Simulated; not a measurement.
Consider Ba in the bcc (W type) structure (space group Im-3m, No. 229; a = 4.882 Å; relaxed with 0.1 eV smearing).

Now apply this change: an isotropic linear strain of +1.57 %, atoms relaxed at fixed cell.

Levels (PAW): PBEsol (420 eV, spin-orbit coupling left out); r2SCAN (500 eV, no SOC).

The geometry is relaxed with PBEsol.

```
Item                Value
---------------  --------
PBEsol pressure  -0.4 GPa
```

With r2SCAN at the same geometry, the pressure rises by 1.0 GPa (-0.4 GPa → 0.6 GPa).

Single points use the geometry relaxed with PBEsol. Their cutoffs differ, which shifts pressures a little. Whether these cells are dynamically stable was not tested.
